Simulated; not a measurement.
```xyz
2
Lattice="0.0978 2.7967 2.7967 2.7967 0.0978 2.7967 2.7967 2.7967 0.0978" Properties=species:S:1:pos:R:3 pbc="T T T"
Ga     0.0114     0.0114     0.0114
P      1.4114     1.4114     1.4114
```

Computed with PBE with spin-orbit coupling, rigid bands (plane waves, PAW). Condition of this run: uniaxial stress along [111] of -7 GPa (compression positive) (the target of the relaxation). Cell: cell and atoms relaxed with PBEsol, then loaded as said.

### Question
Predict the conductivity mass (n e² τ/σ_xx) of dilute electrons at 300 K along a cubic axis (x, y or z).

### Answer
0.22 mₑ. The mass isn't isotropic: it is lighter along the stress axis [111] and heavier across it.

### Question
What conductivity effective mass do dilute holes have at 300 K along the same cubic axis?

### Answer
0.43 mₑ. Here the order is reversed: holes are heavier along [111] and lighter across it.

### Question
And the band gap?

### Answer
1.25 eV at this level; semilocal functionals usually fall short of the measured gap.

Rigid bands, one relaxation time for all states, no polarons. Geometry: cell and atoms relaxed with PBEsol.
